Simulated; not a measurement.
**Li2Se: energy against strain**

Li2Se (antifluorite, Fm-3m, 18.057 Å³/atom at rest) under an equal strain ε in the (111) plane with the normal axis free, as in a coherent film. PBE in a plane-wave DFT program (PAW, default set), 420 eV, 10×10×10 Γ-centred mesh, Fermi-Dirac smearing 0.05 eV; ions are relaxed within the symmetry of each cell.

Here s stands for strain and y for E less E0.

| strain (%) | E less E0 (meV/atom) |
|---|---|
| -2.50 | ? |
| -1.25 | 1.44 |
| -0.83 | 0.63 |
| -0.42 | 0.16 |
| 0.00 | 0.00 |
| 0.42 | 0.16 |
| 0.83 | 0.60 |
| 1.25 | 1.35 |

Fit y of the 7 rows that show it with a parabola. Least squares gives y = 0.001 - 0.0283·s + 0.8918·s². Residuals (row less fit): 0.010, -0.009, -0.010, -0.001, 0.014, 0.008, -0.009; standard error 0.012 (degrees of freedom: 4). Twice the quadratic coefficient over the volume, 2 × 0.8918 meV × 10⁴ × 0.1602 / 18.057 Å³, is twice the biaxial elastic modulus of this plane = 158 ± 1.4 GPa.

Task: What does the fit predict for y at s = -2.50, and how far is the calculated value from it?

Result: y = 0.001 - 0.0283 × (-2.50) + 0.8918 × (-2.50)² = 5.646 meV/atom. The calculation gives 5.95 meV/atom, 0.304 meV/atom above the prediction (5.1 % of the range of y in the table). The row lies outside the fitted rows, so this is an extrapolation. From the scatter of the fitted rows alone, a prediction at this place has a standard error of 0.048 meV/atom, so the miss is 6.3 times that.

One order more, fitted to all 13 runs of the series, follows each within 0.01, so the miss is the next term of a smooth law. Rows are the converged runs of the series near zero and its far end; series whose fitted rows scatter by over a few per cent of the range, as at a crossing or softening among them, aren't shown in this form. Most that stay on the fit to the last digits aren't either.
